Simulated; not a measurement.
YN (model structure, started from the GeS type, Fm-3m, No. 225, 8 atoms in the cell), treated with PBEsol (PAW).

Run with plane-wave cutoff 520 eV, 4×10×10 k mesh (along the axes of the cell as run), Fermi–Dirac smearing 0.01 eV, scalar-relativistic PAW data made under PBE.

Cell (relaxed with PBEsol):

Space group Fm-3m (No. 225); a = b = c = 4.8564 Å, α = β = γ = 90.00°

```json
[
 {"atom": "Y", "site": "4a", "symmetry": "m-3m", "x": "0.0000", "y": "0.0000", "z": "0.0000"},
 {"atom": "N", "site": "4b", "symmetry": "m-3m", "x": "0.5000", "y": "0.5000", "z": "0.5000"}
]
```

Problem. Predict the band gap.

Solution. 
band gap: 0.08 eV

Spin–orbit coupling is not included; it can close the smallest gap of 0.08 eV.

The result took very roughly 40 core-seconds.

A model structure was made by putting elements into a prototype or built by hand; here it ended with the formula and space group of a phase in our tables.
